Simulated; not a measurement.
Starting geometry of a relaxation of a model of amorphous Si$_{34}$N$_{36}$, as a machine-learned potential (CHGNet) left it. It is a model cell: composition and starting density were chosen by hand, and all elements were melted together. Formal charges leave 28 electrons over.

```
N18Si17
1.0
    9.33661     0.00000     0.00000
    0.00000     9.33661     0.00000
    0.00000     0.00000     9.33661
Si N
34 36
Direct
  0.30947   0.82976   0.22761
  0.08402   0.14119   0.11920
  0.35547   0.17829   0.32567
  0.91763   0.38467   0.15357
  0.79922   0.04516   0.13200
  0.28618   0.40465   0.49570
  0.02588   0.83260   0.54519
  0.37087   0.37266   0.14074
  0.45002   0.67633   0.46949
  0.51824   0.82874   0.84198
  0.48613   0.04603   0.06707
  0.03420   0.71105   0.85308
  0.15560   0.58552   0.03934
  0.82924   0.31707   0.45332
  0.16954   0.01883   0.31469
  0.69918   0.08034   0.82278
  0.88356   0.45515   0.91708
  0.90938   0.11705   0.60433
  0.00830   0.51422   0.62501
  0.68977   0.56723   0.58083
  0.18014   0.34284   0.85002
  0.12032   0.60914   0.34578
  0.36682   0.58344   0.68676
  0.85578   0.81205   0.27030
  0.56646   0.52604   0.95225
  0.26984   0.84649   0.91185
  0.15480   0.11947   0.61491
  0.76939   0.73447   0.02881
  0.65310   0.52296   0.26055
  0.57762   0.95935   0.35252
  0.03994   0.06405   0.89147
  0.70881   0.82456   0.60053
  0.46911   0.14757   0.59220
  0.61031   0.38812   0.73122
  0.84695   0.48239   0.54672
  0.24814   0.42133   0.00391
  0.41429   0.19439   0.13994
  0.74741   0.67327   0.20649
  0.12255   0.48120   0.48410
  0.75381   0.97457   0.30201
  0.41066   0.96375   0.92360
  0.57742   0.54902   0.42367
  0.77976   0.38933   0.27943
  0.99634   0.74783   0.37729
  0.17227   0.94981   0.54287
  0.60129   0.71111   0.95703
  0.36237   0.75082   0.77405
  0.51134   0.12149   0.41594
  0.17566   0.16187   0.80510
  0.26465   0.74028   0.06962
  0.30281   0.68950   0.34864
  0.32203   0.36210   0.31860
  0.55565   0.83377   0.48267
  0.47737   0.91142   0.20246
  0.09686   0.88860   0.86791
  0.91546   0.19154   0.14798
  0.86648   0.92007   0.57270
  0.87751   0.11194   0.80199
  0.66187   0.08195   0.00927
  0.59082   0.20354   0.71460
  0.01940   0.41767   0.79043
  0.87518   0.87731   0.08683
  0.52140   0.48302   0.12646
  0.30059   0.22829   0.56244
  0.04062   0.69009   0.66950
  0.70772   0.41521   0.88683
  0.64831   0.91442   0.75159
  0.06087   0.52259   0.19341
  0.87694   0.64536   0.91163
  0.46194   0.47402   0.80620
```

All values below come from PBE, scalar-relativistic without spin-orbit coupling (plane waves to 420 eV, PAW). Sampling: the zone centre alone; Fermi-Dirac width 0.02 eV; no spin polarisation. The cell may change its volume and shape.

Cut-offs for bonds: Si-Si 2.60 Å, Si-N 2.32 Å, N-N 1.70 Å. Two cations that share two anions don't count as bonded, nor two that share one unless they lie closer than Si-Si 2.38 Å.

What does the relaxation do?

The energy falls by 81 meV/atom in 24 steps, and the largest force component goes from 2.33 to 0.028 eV/Å. Self-consistency was reached. The volume changes by +3.2 %, to 839.7 Å³ (the energy change holds a step of up to some meV/atom where a fresh plane-wave basis is taken at the new cell). Stress components of up to 0.0 GPa stay. Mean coordination at one set of cut-offs (Si counts both its N and its Si neighbours): Si 3.91 to 3.94, N 3.03 to 3.06. A later run seeded with moments lost them.

How do the atoms move (Å, apart from the cell's own change and a common shift)?


```tsv
atom	dx	dy	dz
Si2	-0.35	-0.70	-0.02
Si9	-0.24	-0.51	0.07
N45	-0.26	0.18	-0.41
Si14	0.44	0.19	-0.05
Si6	-0.03	-0.01	-0.41
Si27	0.37	-0.10	0.16
Si21	0.09	0.36	-0.17
N39	-0.30	-0.22	-0.09
Si23	-0.12	-0.10	0.33
N62	0.10	0.31	0.16
N52	-0.09	-0.14	-0.28
N49	0.08	0.31	0.02
Si33	-0.22	-0.19	0.08
N47	-0.04	-0.13	0.27
N51	-0.21	-0.01	0.15
Si5	-0.14	0.19	0.10
Si18	0.19	-0.12	0.10
Si15	0.13	-0.20	0.07
N69	0.11	0.20	0.07
N55	0.13	0.11	-0.16
N70	0.05	-0.12	0.18
Si31	0.13	0.12	-0.13
N61	-0.07	0.16	0.10
Si3	0.09	-0.10	-0.15
Si28	0.14	0.13	-0.04
N64	0.04	0.16	-0.10
N43	0.17	0.05	0.06
Si22	-0.18	0.03	0.02
Si8	0.03	-0.05	-0.17
Si12	0.10	0.07	-0.12
N63	0.14	-0.10	-0.02
Si7	-0.13	0.04	-0.10
N46	0.15	0.01	-0.07
N37	-0.06	-0.10	-0.11
N50	-0.08	0.10	0.10
N53	0.00	-0.15	0.05
Si17	0.01	0.15	0.03
N38	0.07	0.02	-0.13
Si24	-0.13	0.07	0.02
Si32	-0.12	-0.02	0.09
Si30	-0.06	-0.03	0.12
Si34	-0.07	0.00	0.12
N44	-0.13	0.03	-0.01
Si25	0.13	-0.01	0.04
N56	0.10	0.04	0.07
N48	-0.07	-0.07	0.08
N35	-0.05	-0.06	0.09
Si20	-0.04	-0.09	-0.05
N36	-0.06	0.09	0.00
N65	0.02	0.06	-0.09
N42	0.05	-0.08	-0.05
N41	0.09	-0.04	0.01
N66	0.04	0.08	0.02
N40	-0.09	-0.01	-0.01
N54	0.00	0.02	0.08
Si10	-0.02	0.01	0.08
N58	0.03	0.02	-0.07
Si1	0.01	-0.03	0.07
Si4	0.06	0.04	0.00
Si13	0.05	0.04	0.03
N68	0.00	0.06	-0.03
Si26	0.04	-0.05	0.03
N67	-0.05	0.04	-0.02
Si16	-0.01	0.06	-0.03
Si29	0.05	-0.04	0.01
Si19	-0.02	0.02	0.04
N57	-0.03	0.02	0.02
Si11	0.03	-0.03	0.00
N59	0.00	0.01	-0.02
N60	0.00	-0.01	0.00
```
